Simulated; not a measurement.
The parent structure is PbSe in the rock salt structure (space group Fm-3m, No. 225; a = 6.218 Å). Axes: x, y, z lie along the cube axes.

All numbers come from PBE (PAW, spin-orbit coupling left out).

Now apply this change: uniaxial strain ε_zz = +1.87 %, all other strain components held at zero; the atoms relax in the strained cell.

**Question.** Predict the stress tensor and what it implies for the stiffness.

**Answer.** Stress of the strained cell less that of the base (GPa, compression positive):
```
  -0.23    0.00    0.00
   0.00   -0.23    0.00
   0.00    0.00   -1.90
```

Then −Δσ_ii/ε with ε = 0.0187 gives secant stiffness values (nonlinear terms included at this strain): C33 ≈ 102 GPa.

Stability against distortions was not tested.
